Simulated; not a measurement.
**Worked example: self-consistent single point of FeAuO2 (R-3m, 4 atoms in the cell) in the unnamed code**

Computed with LDA (PW92)+U, default PAW files made with PBE (plane waves; the unnamed code).

Input as run:

Unnamed-code input:
```yaml
crystal:
  lattice:
    - [1.518541, 0.876730, 6.149044]
    - [-1.518541, 0.876730, 6.149044]
    - [0.000000, -1.753460, 6.149044]
  atoms:
    - { symbol: Fe, position_ang: [0.000000, 0.000000, 0.000000], spin: 4.0 }
    - { symbol: Au, position_ang: [0.000000, 0.000000, 9.223566] }
    - { symbol: O, position_ang: [0.000000, 0.000000, 7.175436] }
    - { symbol: O, position_ang: [-0.000000, -0.000000, 11.271696] }
basis:
  ecutwfc: 420.0
kpoints:
  mp_grid:
    grid: [9, 9, 9]
hamiltonian:
  xc: lda
  pseudopotentials:
    kind: paw
  hubbard:
    sites:
      - { species: Fe, l: d, u_eff: 5.3 }
magnetization:
  spin_polarized: true
scf:
  occupations:
    method: fermi_dirac
    width: 0.05
output:
  forces: true
  eigenvalues: true
  stress: true
```

Output (repeated stretches shortened):

```
WARN dft: RAYON_NUM_THREADS=1 ignored (pool sized by the plan → 1); use --threads N
basis.fft_grid_basis auto: the FFT boxes are laid along the combinations [[1, 0, -1], [0, 1, -1], [0, 0, 1]] of the cell's own vectors, 3.037, 3.037 and 6.394 …
Fe: projections on atomic orbitals take those of the free atom [Ne] 3s2 3p6 3d6 4s2, of charge +0.00 (hamiltonian.pseudopotentials.projection_atoms) …
Au: projections on atomic orbitals take those of the free atom [Kr 4d10 4f14] 5s2 5p6 5d10 6s1, of charge +0.00 …
O: projections on atomic orbitals take those of the free atom [He] 2s2 2p4, of charge +0.00 (hamiltonian.pseudopotentials.projection_atoms) …
Pseudopotentials: kind: paw
Pseudopotential: Fe, paw, valence charge 16
Pseudopotential: Au, paw, valence charge 19
Pseudopotential: O, paw, valence charge 6
Crystal: 4 atoms, lattice volume = 49.119 Å³
Basis set: ecut = 420 eV, 939 PW (Γ), FFT grids on a1−a3, a2−a3, a3
Bands: 31, of which v1, the nominal top of the filled ones, is band 24 counted from 1 (23 counted from 0)
Symmetry: 12 space group operations
Space group: R-3m (ITA 166), of the structure as read, at distance tolerance 3.7e-5 Å
Magnetic group: BNS 166.97 (UNI 1327), of the structure as read, at distance tolerance 3.7e-5 Å
k-points: 85 of 729
PAW frozen core: Fe, regenerated for the run's functional, and the local potential with it
PAW frozen core: Au, regenerated for the run's functional, and the local potential with it
PAW frozen core: O, regenerated for the run's functional, and the local potential with it
Initial density: superposition of atomic densities (chi_scale 0.1, normalization cell, long waves kept (reshape's long-wave potential 0.59 eV rms))
Starting moments: Σ|m| = 4 μB on 1 of 4 sites
Initial wavefunctions: pseudopotential atomic-orbital guess
Eigensolver: davidson
Functional: x = slater, c = lda
SCF iter   1: F=—  HF=-18417.774475 eV  |F-HF|=—  |Δ(HF+E_count)|=         —  Δρ=5.28e-1 (↑1.88e-1 ↓5.28e-1)  dr2=4.60e2  dr2_m=2.05e1  M=0.064 μB ∫|m|=0.273 μB  β_m=0.30  ethr=3.10e-3  ⟨swp⟩=5.3  Hψ=19283  notcnv=0
all-band conjugate gradients solve this SCF's bands
preconditioner: auto → Kerker (q_TF=auto, 2.708 Å⁻¹)
spin=Collinear: Kerker preconditioning applied to the charge; magnetization (m = ρ↑ − ρ↓) channel mixes plain (no charge-response kernel on spin).
SCF iter   2: F=—  HF=-18393.929161 eV  |F-HF|=—  |Δ(HF+E_count)|=    2.38e1  Δρ=2.01e-1 (↑7.51e-2 ↓2.01e-1)  dr2=1.70e1  dr2_m=3.75e0  M=4.959 μB ∫|m|=4.959 μB  β_m=1.00  ethr=3.10e-3  ⟨swp⟩=4.0  Hψ=14859  notcnv=0  defer=238
SCF iter   3: F=—  HF=-18390.186187 eV  |F-HF|=—  |Δ(HF+E_count)|=    3.74e0  Δρ=7.58e-2 (↑5.52e-2 ↓7.58e-2)  dr2=5.03e0  dr2_m=7.09e-2  M=4.998 μB ∫|m|=4.998 μB  β_m=1.00  ethr=3.10e-3  ⟨swp⟩=3.5  Hψ=12109  notcnv=0  defer=326
   [... lines left out ...]
iter 17 met the thresholds in force, and the SCF goes on: an eigenvalue changes by 1.46 meV, over its tolerance of 0.50 meV (output.eigenvalues, Limitations)
SCF iter  17: F=-18390.963356 eV  HF=-18390.963356 eV  |F-HF|=4.67e-8  |Δ(HF+E_count)|=   7.37e-9  Δρ=7.11e-6 (↑2.31e-6 ↓7.11e-6)  dr2=5.15e-8  dr2_m=3.66e-9  M=4.994 μB ∫|m|=4.994 μB  β_m=1.00  ethr=1.32e-10  ⟨swp⟩=2.0  Hψ=16515  notcnv=0
Mixer restart at iter 17: flushing history
SCF iter  18: F=-18390.963355 eV  HF=-18390.963356 eV  |F-HF|=1.40e-6  |Δ(HF+E_count)|=   2.09e-7  Δρ=3.41e-5 (↑1.16e-5 ↓3.41e-5)  dr2=1.46e-6  dr2_m=6.42e-8  M=4.994 μB ∫|m|=4.994 μB  β_m=1.00  ethr=1.10e-10  ⟨swp⟩=2.0  Hψ=8914  notcnv=0  κ⁻¹=1.0e0(r=1)
SCF iter  19: F=-18390.963356 eV  HF=-18390.963356 eV  |F-HF|=1.78e-9  |Δ(HF+E_count)|=   2.15e-7  Δρ=1.35e-6 (↑8.33e-7 ↓1.35e-6)  dr2=2.19e-9  dr2_m=1.35e-10  M=4.994 μB ∫|m|=4.994 μB  ethr=1.10e-10  ⟨swp⟩=2.0  Hψ=18832  notcnv=0
SCF 1 converged in 19 iterations: F = -18390.963356 eV  dr2 = 2.19e-9
SCF converged after 19 iterations
an eigenvalue changed by more than its tolerance at an iteration that met the thresholds in force, so the SCF went on 2 times, its first undamped step at …
Magnetization: 4.9941 μB (25.9971 up, 21.0029 down)
Absolute magnetization: 4.9942 μB (∫|ρ↑−ρ↓|, with the PAW one-centre terms)
Spin contamination: 0.0062 ħ² per cell (⟨S²⟩ above its minimum at these occupations)
Per-site moments (μB) at R_I (Å): [(3.913595528097915, 0.838106482188673), (0.07157797872878831, 0.8448536249999994), (0.27771647922987913, 0.838106482188673), (0.2777164792298795, 0.838106482188673)]
Free energy (F): -18390.963356 eV
Harris-Foulkes:  -18390.963356 eV  (|F-HF|=1.78e-9)
Internal energy: -18390.962119 eV  (E = F + TS)
E sigma→0 (E₀):  -18390.962738 eV
Entropy (-TS):   -0.001237 eV (-0.309 meV/atom)
Fermi energy:    13.476045 eV
--- Per-component energies (eV) ---
  E_band       = -645.179845
  E_kinetic    = 1285.479706
  E_local      = -5259.568173  (includes V_loc(G=0)·N_el)
  E_nonlocal   = 411.440310
  E_hartree    = 2135.703076
  E_xc         = -483.369122
  E_vxc        = -605.933464  (∫ρ·V_xc dr)
  E_hubbard    = 1.742419  (on-site DFT+U / exact-exchange correction)
  E_vhub       = -11.940046  (the Hubbard potential's part of the band-sum identity)
  E_paw        = -11022.653252  (= ΣΔE_a)
  E_vpaw       = -736.069967  (= ΣTr[D̂ρ^β])
  E_aug_tail   = 0.006741  (compensation charges beyond the density's cutoff)
  E_ewald      = -5460.861919
  E_core_change = 1.118096  (= ΣΔE_core)
  E_smearing   = -0.001237  (= −TS)
  E_closure    = 0.000000  (closes the sum)
  Σ components = -18390.963356   (vs F -18390.963356, Δ=0.00e0)
--- Forces (eV/Å), atoms counted from 1 ---
  atom   1  Fe     0.00000000     0.00000000    -0.00000000
  atom   2  Au     0.00000000     0.00000000     0.00000000
  atom   3  O      0.00000000     0.00000000     0.08655972
  atom   4  O     -0.00000000    -0.00000000    -0.08655972
  max |Σ_I F_I| component: 4.93e-31 eV/Å
--- Stress (GPa, compression-positive) ---
       -3.142670       0.000000       0.000000
        0.000000      -3.142670      -0.000000
       -0.000000      -0.000000      -6.711511
  P = ⅓ Tr σ = -4.3323 GPa (-43.323 kbar)
  The stress holds the Pulay correction. Without it, at fixed plane waves, as pw.x and ABINIT print it: P = -5.0274 GPa
--- Band table (eV; the first three rows and the last of 170) ---
  k-point 0 ↑: bands = ["-91.8485", "-78.4534", "-44.8717", "-44.7388", "-44.7388", "-43.4642", "-42.9943", "-42.9943", "-6.9704", "-5.3757", "3.0624", "3.7745", "3.7745", "5.0151", "5.0151", "6.6333", "7.1426", "9.0848", "9.7484", "9.7484", [...]
  k-point 1 ↑: bands = ["-91.8481", "-78.4529", "-44.8711", "-44.7438", "-44.7400", "-43.4631", "-43.0047", "-42.9969", "-6.8579", "-5.4129", "3.2078", "3.7968", "3.8665", "4.9588", "4.9773", "6.5674", "7.4291", "9.1791", "9.5612", "9.6070", [...]
  k-point 2 ↑: bands = ["-91.8471", "-78.4517", "-44.8694", "-44.7562", "-44.7430", "-43.4604", "-43.0309", "-43.0037", "-6.5584", "-5.5044", "3.5723", "3.8794", "4.0768", "4.8186", "4.9391", "6.4044", "8.0017", "8.6839", "8.9875", "9.1515", [...]
  k-point 84 ↓: bands = ["-91.8012", "-73.6888", "-43.4000", "-42.9546", "-42.9469", "-40.2137", "-40.1399", "-40.1350", "-6.1217", "-5.1706", "6.6880", "6.8820", "7.4826", "8.4247", "8.6084", "9.0412", "9.3756", "9.7130", "9.9984", "11.6959", [...]
Occupation matrices written to occupation_matrices
```

The run converged in 19 iterations.

The starting cell comes from a database of computed structures (which also holds hypothetical and non-ambient phases and stackings), without a prior relaxation at this level. Its lattice was rescaled by up to half a per cent. Spin-orbit coupling is off. With one magnetic atom in the cell only a parallel order is possible. With U or open f shells several self-consistent states can exist. With a pressure of about -4 GPa the cell is away from its equilibrium volume at this level. The unnamed code's pressure includes its estimate of the finite-basis (Pulay) stress. Without the estimate this run gives -5.03 GPa.

These are the values that this program gave, and no reference: magnets with a U can end in a higher state.

Cost on one core of a shared machine: roughly 40 s.
